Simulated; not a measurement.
A bare Fe wire along [110], 9 atoms a period, off equilibrium:

```
CELL_PARAMETERS angstrom
     15.50000     0.00000     0.00000
      0.00000    14.00000     0.00000
      0.00000     0.00000     4.00222
ATOMIC_POSITIONS crystal
  Fe 0.37090 0.39893 0.00000
  Fe 0.37090 0.50000 0.50000
  Fe 0.37090 0.60107 0.00000
  Fe 0.50000 0.39893 0.50000
  Fe 0.50000 0.50000 0.00000
  Fe 0.50000 0.60107 0.50000
  Fe 0.62910 0.39893 0.00000
  Fe 0.62910 0.50000 0.50000
  Fe 0.62910 0.60107 0.00000
```
Starting moments (μB, in the order of the record's atoms Fe Fe Fe Fe Fe Fe Fe Fe Fe): 2.7 2.7 2.7 2.7 2.7 2.7 2.7 2.7 2.7.

The numbers are results of PBE (plane waves to 420 eV, PAW), not measurements. Mesh 1×1×16. Collinear spin, started with parallel moments. Isolated but for its images some 11 Å away. An idealised model, cut from the bulk lattice. No Hubbard term is applied. Fermi–Dirac width 0.05 eV.

What forces act on the atoms (eV/Å, in the order given)?


| atom | Fx | Fy | Fz |
|---|---|---|---|
| Fe1 | 0.574 | 0.688 | 0.000 |
| Fe2 | 0.595 | 0.000 | 0.000 |
| Fe3 | 0.574 | -0.688 | 0.000 |
| Fe4 | 0.000 | 0.200 | 0.000 |
| Fe5 | 0.000 | 0.000 | 0.000 |
| Fe6 | 0.000 | -0.200 | 0.000 |
| Fe7 | -0.574 | 0.688 | 0.000 |
| Fe8 | -0.595 | 0.000 | 0.000 |
| Fe9 | -0.574 | -0.688 | 0.000 |
